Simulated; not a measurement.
```yaml
crystal:
  lattice:
    - [-2.74364, 2.74364, 3.90435]
    - [2.74364, -2.74364, 3.90435]
    - [2.74364, 2.74364, -3.90435]
  atoms:
    - { symbol: Sr, position: [0.75000, 0.25000, 0.50000] }
    - { symbol: Sr, position: [0.25000, 0.75000, 0.50000] }
    - { symbol: Ti, position: [0.00000, 0.00000, 0.00000] }
    - { symbol: Ti, position: [0.50000, 0.50000, 0.00000] }
    - { symbol: O, position: [0.77461, 0.27461, 0.04922] }
    - { symbol: O, position: [0.22539, 0.72539, 0.95078] }
    - { symbol: O, position: [0.27461, 0.22539, 0.50000] }
    - { symbol: O, position: [0.72539, 0.77461, 0.50000] }
    - { symbol: O, position: [0.75000, 0.75000, 0.00000] }
    - { symbol: O, position: [0.25000, 0.25000, 0.00000] }
```

The cell is a database entry relaxed within its symmetry; it need not be the phase found at ambient conditions. Dynamical quadrupoles are not included in the phonon interpolation.

Q: Is this relaxed cell dynamically stable according to harmonic phonons (finite displacements on a 4×4×4 mesh, PBEsol functional, plane-wave PAW, k mesh 8×8×8)? If not, where is the strongest instability?

A: No. The softest mode is 67i cm⁻¹ at q = (0.000, 0.000, 0.000) in fractions of the reciprocal vectors of this cell, and 1 of the 64 wave vectors of the mesh carry a mode beyond 15i cm⁻¹.
